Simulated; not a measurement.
**Fault energy of cubic Rh on sliding a {111} slip plane along <110>**

Cell of 9 layers at fixed height, atoms free along the normal alone. Materials are held in the type named, stable or not.

Calculation: PBE (plane waves to 420 eV, PAW). No spin–orbit coupling.

```json
[
 {"slide (a/2<110>)": "0.1", "γ (mJ/m²)": "160"},
 {"slide (a/2<110>)": "0.2", "γ (mJ/m²)": "490"},
 {"slide (a/2<110>)": "0.3", "γ (mJ/m²)": "765"},
 {"slide (a/2<110>)": "0.4", "γ (mJ/m²)": "910"}
]
```
